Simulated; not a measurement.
## LiH with two functionals, uniaxial stress, 5 GPa compression along x

Take LiH in the rock salt structure (space group Fm-3m, No. 225; a = 4.007 Å) as the base. Axes: x, y, z lie along the cube axes.

(Cell as relaxed with PBE.)

Levels (PAW, earlier PAW set): PBE (420 eV, scalar-relativistic without spin-orbit coupling); r2SCAN (500 eV, scalar-relativistic without spin-orbit coupling).

Each level relaxes its own structure.

```csv
base,PBE,r2SCAN
volume per atom,8.04 Å³,8.02 Å³
lattice parameter a,4.007 Å,4.004 Å
band gap,2.98 eV,3.63 eV
```

It is then changed as follows: uniaxial stress, 5 GPa compression along x; all other stress components relax to zero.

| quantity | PBE | r2SCAN |
|---|---|---|
| electron mass | 0.11 mₑ along k, 0.98 mₑ across (at X) | 0.12 mₑ along k, 0.98 mₑ across (at X) |
| band gap | 2.39 eV | 3.03 eV |
| volume per atom | 7.75 Å³ | 7.73 Å³ |

PBE's band gap lies 0.64 eV below r2SCAN's; PBE's volume per atom lies 0.02 Å³ above r2SCAN's (0.3 %). Neither level is exact; r2SCAN is the comparison here, not a measurement.

Load acts through the strain it causes; cell and atoms are relaxed under it. Masses are band curvatures over ±0.01 Å⁻¹ around the edge. Along k means along the line from Γ to the band edge. Stability under load was not tested beyond the relaxation.
